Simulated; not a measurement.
Consider WSe2 in the 2H-MoS2 type structure (space group P6_3/mmc, No. 194; a = 3.231 Å, c = 12.411 Å; layered, stacked along the Cartesian z axis).

Modification: the layers are restacked (one layer a cell, next layer not shifted, start P-6m2; a/√3 is a third of the long diagonal of a hexagonal layer's cell, and shifts in brackets are in units of the in-plane vectors) and relaxed.

Levels (PAW): PBEsol-D3(BJ) (420 eV, spin-orbit coupling left out); r2SCAN (500 eV, no spin-orbit coupling); HSE06 (420 eV, without spin-orbit coupling).

One geometry, relaxed with PBEsol-D3(BJ), under each level:

| level | band gap | hole mass |
|---|---|---|
| PBEsol-D3(BJ) | 1.13 eV | – |
| r2SCAN | 1.29 eV | 0.65 mₑ along k, 1.5 mₑ across (at A) |
| HSE06 | 1.67 eV | – |

Single points use the geometry relaxed with PBEsol-D3(BJ). The hybrid gap comes from the SCF mesh plus the semilocal run's edge points and a few special points and is an upper bound. Spin-orbit coupling, missing from the scalar runs, can matter with W. Masses are band curvatures over ±0.01 Å⁻¹ around the edge. Along k means along the line from Γ to the band edge. No phonon test of stability was made.
